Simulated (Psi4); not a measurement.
Psi4 1.11, B3LYP/def2-svp, scf_type pk: octasulfur (S1SSSSSSS1), 8 atoms. The geometry is a generated start, not checked to be a minimum at this level.

| Item | Result |
|---|---|
| task | energy |
| method | b3lyp |
| basis | def2-svp |
| memory | 7 GB |
| e_convergence | 1e-08 |
| d_convergence | 1e-07 |
| guess | auto, which took SAD (default) |
| diis_max_vecs | 10 (default) |
| scf_initial_accelerator | adiis (default) |
| dft_radial_points | 75 (default) |
| dft_spherical_points | 302 (default) |
| basis functions | 144 |
| grid points | 159447 |

```xyz
8

S      1.7547    -1.7865     0.1067
S      1.5272    -0.0421     1.1404
S      1.9163     1.6169     0.0217
S      0.1183     2.0699    -0.9745
S     -1.3595     1.7761     0.4159
S     -2.3704     0.1061    -0.2437
S     -1.5305    -1.6443     0.4424
S     -0.0560    -2.0961    -0.9090
```

The reference run uses exact four-centre integrals (scf_type = pk). One run each, on a shared machine, so no times are given.

Settings tried, all else as in the reference:
- scf_type = cd, cholesky_tolerance = 0.001
- scf_type = mem_df
- scf_type = dfdirj+cosx, cosx_radial_points_final = 25, cosx_spherical_points_final = 50
- scf_type = cd, cholesky_tolerance = 1e-05
- scf_type = cd, cholesky_tolerance = 0.01
- scf_type = cd, cholesky_tolerance = 0.0001 (default)
- scf_type = dfdirj+snlink
- scf_type = dfdirj+cosx, cosx_radial_points_final = 50, cosx_spherical_points_final = 194
- scf_type = dfdirj+link
- scf_type = dfdirj+cosx
- scf_type = cd, cholesky_tolerance = 1e-06
- scf_type = dfdirj+cosx, cosx_radial_points_final = 75, cosx_spherical_points_final = 302

**Question.** Which of these stay within 0.10 meV/atom in energy of the reference run?

**Answer.** Within it: scf_type = mem_df; scf_type = cd, cholesky_tolerance = 1e-06. Outside: scf_type = dfdirj+cosx, cosx_radial_points_final = 50, cosx_spherical_points_final = 194; scf_type = dfdirj+cosx, cosx_radial_points_final = 75, cosx_spherical_points_final = 302; scf_type = dfdirj+snlink; scf_type = dfdirj+link; scf_type = cd, cholesky_tolerance = 1e-05; scf_type = dfdirj+cosx; scf_type = cd, cholesky_tolerance = 0.0001 (default); scf_type = cd, cholesky_tolerance = 0.001; scf_type = dfdirj+cosx, cosx_radial_points_final = 25, cosx_spherical_points_final = 50; scf_type = cd, cholesky_tolerance = 0.01.

```csv
setting,energy against the reference
scf_type = mem_df,−0.042 meV/atom
"scf_type = cd, cholesky_tolerance = 1e-06",−0.055 meV/atom
"scf_type = dfdirj+cosx, cosx_radial_points_final = 50, cosx_spherical_points_final = 194",−0.27 meV/atom
"scf_type = dfdirj+cosx, cosx_radial_points_final = 75, cosx_spherical_points_final = 302",−0.38 meV/atom
scf_type = dfdirj+snlink,−0.42 meV/atom
scf_type = dfdirj+link,−0.42 meV/atom
"scf_type = cd, cholesky_tolerance = 1e-05",−0.66 meV/atom
scf_type = dfdirj+cosx,−1.5 meV/atom
"scf_type = cd, cholesky_tolerance = 0.0001 (default)",−4.7 meV/atom
"scf_type = cd, cholesky_tolerance = 0.001",+4.7 meV/atom
"scf_type = dfdirj+cosx, cosx_radial_points_final = 25, cosx_spherical_points_final = 50",+43 meV/atom
"scf_type = cd, cholesky_tolerance = 0.01",+190 meV/atom
```

Total energies are compared; such shifts often cancel in part in energy differences. The DFDIRJ builders fit J, which adds its shift to that of exchange. Psi4 runs the final COSX grid once, on the density of the start grid. Also tried and not ranked: scf_type = direct (same energy as a listed run). The tolerance is a choice made for this comparison.
